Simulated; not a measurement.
Consider CsSnI$_{3}$ in the cubic perovskite structure (space group Pm-3m, No. 221; a = 6.2713 Å).

(Cell as relaxed with PBE.)

Levels (PAW): PBE (420 eV, no SOC); PBEsol (420 eV, no spin-orbit coupling).

Each level relaxes its own structure.

| base | PBE | PBEsol |
|---|---|---|
| volume per atom | 49.33 Å³ | 46.08 Å³ |
| lattice parameter a | 6.271 Å | 6.130 Å |
| band gap | 0.45 eV | 0.10 eV |

Perturbation: La takes the place of Cs on all its sites; the structure is relaxed again.

```json
[
 {"quantity": "largest site moment", "PBE": "1.10 μB", "PBEsol": "1.04 μB"},
 {"quantity": "lattice parameter a", "PBE": "6.097 Å", "PBEsol": "5.937 Å"},
 {"quantity": "magnetic state", "PBE": "ferromagnetic", "PBEsol": "ferromagnetic"}
]
```

PBE's largest site moment lies 0.06 μB above PBEsol's; PBE's lattice parameter a lies 0.160 Å above PBEsol's (2.7 %); the two agree on the magnetic state. Neither level is exact; PBEsol is the comparison here, not a measurement.

Other magnetic orders, which the real material may have, were not ruled out. Spin-orbit coupling, missing from the scalar runs, can matter with I. Stability against distortions was not tested. As relaxed here, LaSnI3 is a hypothetical phase, not in the database extracts checked. Many cubic perovskites are stable only at high temperature; tilts and polar distortions were not tested. The zero or small gap of CsSnI3 can change with the level of theory.
